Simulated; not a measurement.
Start of a relaxation of hcp Sc (0 0 1) on cubic KTaO3 (1 1 1) (film strained to the substrate, started from cuts of the bulks and a machine-learned relaxation; slabs K5Ta6O15 and Sc12, which can lie off the formulas), prepared with a machine-learned potential:

```xyz
38
Lattice="5.6916 0.0000 0.0068 -2.8458 4.9291 0.0216 2.6367 0.5374 23.5517" Properties=species:S:1:pos:R:3 pbc="T T T"
K      2.8530     0.5736     2.2679
Ta     0.0178     2.1980     0.9212
O      1.4564     3.0647     2.0427
O     -0.0163     0.4683     1.9364
O     -1.4786     3.0378     2.0088
K      0.0063     2.2377     4.4726
Ta     2.8546     3.8767     3.3685
O     -1.4225     4.7090     4.4337
O      2.8512     2.2469     4.4503
O      1.4407     4.7134     4.4522
K      2.8517     3.8810     6.8564
Ta     2.8559     0.5983     5.6800
O      4.2664     1.4118     6.7655
O      0.0029     3.8774     6.7666
O      1.4265     1.4086     6.7619
K      2.8499     0.5851     9.1485
Ta     0.0060     2.2352     8.0337
O      1.4151     3.0538     9.1041
O      5.6865     0.5932     9.1075
O      4.2745     3.0534     9.1036
K      5.6872     2.2079    11.4290
Ta     2.8526     3.8673    10.3957
O      4.2607     4.6644    11.4795
O      2.8441     2.2125    11.4331
O      1.4415     4.6517    11.5212
Ta     2.8392     0.5877    12.5731
Sc     4.0496     2.2027    14.6730
Sc     6.8166     0.4959    14.7292
Sc     1.2700     3.7452    14.4574
Sc     4.8900     0.4373    17.2146
Sc     5.0097     3.7550    17.2236
Sc     2.0941     2.1640    17.2969
Sc     4.0906     2.1105    19.8015
Sc     6.7656     0.3713    19.7462
Sc     1.0396     3.8394    20.0257
Sc     5.1685     0.4364    22.5685
Sc     5.3945     4.1248    23.8255
Sc     2.2137     1.9119    22.1047
```

All values below come from PBE (plane waves to 420 eV, PAW). No spin–orbit coupling; the runs are not spin-polarised. Its k-point mesh 6×6×1, Fermi–Dirac width 0.05 eV.

Held fixed: cell quantities a, b, gamma; free forces relaxed under 0.04 eV/Å.

Question: What does it relax into, and how much energy is released?

Answer: The energy falls by 4.415 eV, and the end has space group P-1.

```xyz
38
Lattice="5.6782 -0.0008 0.3905 -2.8380 4.9295 -0.2007 4.2189 0.3957 22.9160" Properties=species:S:1:pos:R:3 pbc="T T T"
K      3.2854     0.4355     2.2191
Ta     0.5211     2.0631     0.7016
O      1.9255     2.8857     1.8544
O      0.4847     0.3216     1.6663
O     -1.0085     2.9024     1.6080
K      0.2957     2.0702     4.2271
Ta     3.2073     3.7056     3.3162
O     -1.1213     4.5355     4.0735
O      3.1401     2.0739     4.3875
O      1.7238     4.5365     4.2727
K      2.9702     3.7117     6.7325
Ta     3.0489     0.4265     5.6036
O      4.3892     1.2470     6.8330
O      0.1312     3.7121     6.5373
O      1.5501     1.2472     6.6376
K      2.8046     0.4245     9.0480
Ta     0.0515     2.0682     7.6717
O      1.3838     2.8887     9.0011
O      5.6384     0.4199     9.2784
O      4.2169     2.8870     9.1925
K      5.4934     2.0584    11.4464
Ta     2.7335     3.7178    10.1489
O      4.0153     4.5378    11.6105
O      2.6158     2.1729    11.6089
O      1.2711     4.5217    11.4669
Ta     2.5795     0.4315    12.5736
Sc     5.6117     3.0422    14.8324
Sc     9.4283     0.8772    15.7857
Sc     2.6352     3.7597    13.1379
Sc     6.6369     0.2954    15.8925
Sc     7.6401     3.1089    17.1128
Sc     4.7996     2.4644    17.8821
Sc     6.3610     2.5938    20.6893
Sc     8.1980     0.4254    18.6995
Sc     2.5192     4.7104    19.2676
Sc     7.3859    -0.1535    21.7488
Sc     7.5245     4.0595    23.2432
Sc     3.5693     2.0122    20.7960
```
